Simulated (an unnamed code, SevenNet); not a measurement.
NiAs-type NiSb, enthalpy of formation

Reference value: -0.34 eV/atom (measured, 298 K, no zero-point or thermal correction, our sources range from -0.434 to -0.340; as tabulated in Zhang et al. (2018), doi:10.1038/s41524-018-0065-z).

| level (code) | value (eV/atom) |
|---|---|
| SevenNet-l3i5 | -0.284 |
| LDA (unnamed code) | [?] |
| PBE (unnamed code) | -0.259 |
| r²SCAN (unnamed code) | -0.255 |
| PBE0 (unnamed code) | -0.356 |
| r²SCAN0 (unnamed code) | -0.305 |
| r²SCANh (unnamed code) | -0.289 |

Problem. What belongs in the gaps?

Solution. 
- LDA (unnamed code), value (eV/atom): -0.324

Differences against the reference: SevenNet-l3i5 +0.056 eV/atom, LDA +0.016 eV/atom, PBE +0.081 eV/atom, r²SCAN +0.085 eV/atom, PBE0 -0.016 eV/atom, r²SCAN0 +0.035 eV/atom, r²SCANh +0.051 eV/atom.

The levels aren't ranked against this reference (sources at odds).

The reference isn't brought to a static lattice, while the calculations are for one, so the differences are not the levels' errors alone.  Density-functional levels without +SOC have no spin–orbit coupling, which shifts binding energies of heavy elements. PBE, r²SCAN: NiSb was started ferromagnetic and lost its moments, so these values are for a non-magnetic compound. PBE0, r²SCAN0, r²SCANh: the run of NiSb has no spin polarisation, so it can have missed a magnetic state, while the nickel reference is ferromagnetic. Each level is taken at its own relaxed cell. Cutoffs differ between the levels. The unnamed code's density-functional and Hartree–Fock values are scalar-relativistic unless marked +SOC, with PAW data made under PBE.

Machine-learned potentials (SevenNet-l3i5) are trained on DFT data: a solid inside that data is no test of them.

Differences are worked out from the printed values.
